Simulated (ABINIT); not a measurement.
Worked example: self-consistent single point of NaF (Fm-3m, 2 atoms in the cell) in ABINIT

Method: PBE, norm-conserving pseudopotentials (PseudoDojo nc-sr-05 PBE standard) (plane waves; ABINIT 10.0.3).

Input as run:

```
# NaF, PseudoDojo nc-sr-05 PBE standard
pp_dirpath "./"
pseudos "Na.upf, F.upf"
acell 3*1.0
rprim
         0.0000000000    4.2670148175    4.2670148175
         4.2670148175   -0.0000000000    4.2670148175
         4.2670148175    4.2670148175    0.0000000000
natom 2
ntypat 2
znucl 11 9
typat 1 2
xred
         0.0000000000    0.0000000000    0.0000000000
         0.5000000000    0.5000000000    0.5000000000
ecut 1197 eV
ixc 11
occopt 1
nband 10
kptopt 1
ngkpt 7 7 7
nshiftk 1
shiftk 0 0 0
nstep 60
toldfe 1.0e-09
prtwf 0
prtden 0
prtvol 1
enunit 2
```

Log, with long lists cut:

```
 Symmetries : space group Fm -3 m (#225); Bravais cF (face-center cubic)

 -outvars: echo values of preprocessed input variables --------
            acell      1.0000000000E+00  1.0000000000E+00  1.0000000000E+00 Bohr
             ecut      4.39889425E+01 Hartree
           enunit           2
              ixc          11
         kptrlatt        7    0    0      0    7    0      0    0    7
          kptrlen      4.22412916E+01
            natom           2
            nband          10
            ngfft          40      40      40
             nkpt          20
            nstep          60
             nsym          48
           ntypat           2
            rprim      0.0000000000E+00  4.2670148175E+00  4.2670148175E+00
                       4.2670148175E+00 -0.0000000000E+00  4.2670148175E+00
                       4.2670148175E+00  4.2670148175E+00  0.0000000000E+00
          spgroup         225
           toldfe      1.00000000E-09 Hartree
            typat      1  2
             xred      0.0000000000E+00  0.0000000000E+00  0.0000000000E+00
                       5.0000000000E-01  5.0000000000E-01  5.0000000000E-01
            znucl       11.00000    9.00000

== DATASET  1 ==================================================================

 Exchange-correlation functional for the present dataset will be:
  GGA: Perdew-Burke-Ernzerhof functional - ixc=11
 Citation for XC functional:
  J.P.Perdew, K.Burke, M.Ernzerhof, PRL 77, 3865 (1996)

 Real(R)+Recip(G) space primitive vectors, cartesian coordinates (Bohr,Bohr^-1):
 R(1)=  0.0000000  4.2670148  4.2670148  G(1)= -0.1171779  0.1171779  0.1171779
 R(2)=  4.2670148  0.0000000  4.2670148  G(2)=  0.1171779 -0.1171779  0.1171779
 R(3)=  4.2670148  4.2670148  0.0000000  G(3)=  0.1171779  0.1171779 -0.1171779
 Unit cell volume ucvol=  1.5538262E+02 bohr^3
 Angles (23,13,12)=  6.00000000E+01  6.00000000E+01  6.00000000E+01 degrees

 getcut: wavevector=  0.0000  0.0000  0.0000  ngfft=  40  40  40
         ecut(hartree)=     43.989   => boxcut(ratio)=   2.22016

12 -101130 1 -1 1992                          pspcod,pspxc,lmax,lloc,mmax
     nproj     2     2     0

12 -101130 2 -1 832                           pspcod,pspxc,lmax,lloc,mmax
     nproj     2     2     1

   2.27787081E+02                                ecore*ucvol(ha*bohr**3)

_setup2: Arith. and geom. avg. npw (full set) are    2163.606    2163.560

--- !BeginCycle
solver: {iscf: 7, nstep: 60, nline: 4, wfoptalg: 0, }
tolerances: {toldfe: 1.00E-09, }
...

     iter   Etot(hartree)      deltaE(h)  residm     vres2
 ETOT  1  -70.402483577411    -7.040E+01 7.855E-02 3.946E+02
 ETOT  2  -70.418746634005    -1.626E-02 2.258E-04 3.172E+02
 ETOT  3  -70.479968416685    -6.122E-02 5.130E-03 1.086E+01
 ETOT  4  -70.481537384705    -1.569E-03 1.490E-04 4.069E-02
 ETOT  5  -70.481542194236    -4.810E-06 1.233E-05 8.660E-03
 ETOT  6  -70.481543845670    -1.651E-06 8.772E-07 4.175E-04
 ETOT  7  -70.481543891991    -4.632E-08 4.113E-07 1.009E-05
 ETOT  8  -70.481543892430    -4.383E-10 2.722E-08 4.305E-08
 ETOT  9  -70.481543892436    -6.210E-12 1.367E-08 3.573E-10

 At SCF step    9, etot is converged :
  for the second time, diff in etot=  6.210E-12 < toldfe=  1.000E-09

 Cartesian components of stress tensor (hartree/bohr^3)
  sigma(1 1)= -2.38452897E-04  sigma(3 2)=  0.00000000E+00
  sigma(2 2)= -2.38452897E-04  sigma(3 1)=  0.00000000E+00
  sigma(3 3)= -2.38452897E-04  sigma(2 1)=  0.00000000E+00

 ----iterations are completed or convergence reached----

 reduced coordinates (array xred) for    2 atoms
       0.000000000000      0.000000000000      0.000000000000
       0.500000000000      0.500000000000      0.500000000000
 cartesian forces (eV/Angstrom) at end:
    1     -0.00000000000000    -0.00000000000000    -0.00000000000000
    2     -0.00000000000000    -0.00000000000000    -0.00000000000000
 frms,max,avg= 0.0000000E+00 0.0000000E+00   0.000E+00  0.000E+00  0.000E+00 e/A
 length scales=  1.000000000000  1.000000000000  1.000000000000 bohr
              =  0.529177208590  0.529177208590  0.529177208590 angstroms
 Fermi (or HOMO) energy (hartree) =  -0.03539   Average Vxc (hartree)=  -0.34846
 Eigenvalues (hartree) for nkpt=  20  k points:
 kpt#   1, nband= 10, wtk=  0.00292, kpt=  0.0000  0.0000  0.0000 (reduced coord)
  -1.75792   -0.74193   -0.72448   -0.72448   -0.72448   -0.03539   -0.03539   -0.03539
   0.21389    0.68697
 prteigrs : prtvol=0 or 1, do not print more k-points.

 Fermi (or HOMO) energy (eV) =  -0.96299   Average Vxc (eV)=  -9.48198
 Eigenvalues (   eV  ) for nkpt=  20  k points:
 kpt#   1, nband= 10, wtk=  0.00292, kpt=  0.0000  0.0000  0.0000 (reduced coord)
 -47.83557  -20.18893  -19.71400  -19.71400  -19.71400   -0.96299   -0.96299   -0.96299
   5.82030   18.69332
 prteigrs : prtvol=0 or 1, do not print more k-points.

--- !EnergyTerms
comment             : Components of total free energy in Hartree
kinetic             :  4.42180588593461E+01
hartree             :  2.20174065311345E+01
xc                  : -1.25156828668863E+01
Ewald energy        : -4.29655417481786E+01
psp_core            :  1.46597525640085E+00
local_psp           : -6.52330404701891E+01
non_local_psp       : -1.74687194540635E+01
total_energy        : -7.04815438924360E+01
total_energy_eV     : -1.91790034590251E+03
band_energy         : -9.70625878046169E+00
...

-Cartesian components of stress tensor (GPa)         [Pressure=  7.0155E+00 GPa]
- sigma(1 1)= -7.01552525E+00  sigma(3 2)=  0.00000000E+00
- sigma(2 2)= -7.01552525E+00  sigma(3 1)=  0.00000000E+00
- sigma(3 3)= -7.01552525E+00  sigma(2 1)=  0.00000000E+00

 Calculation completed.
```

The run converged in 9 iterations.

The starting cell comes from a database of computed structures (which also holds hypothetical and non-ambient phases and stackings), without a prior relaxation at this level. Its lattice was rescaled by a random factor within 2.5 % of one. With a pressure of about 7 GPa the cell is away from its equilibrium volume at this level.
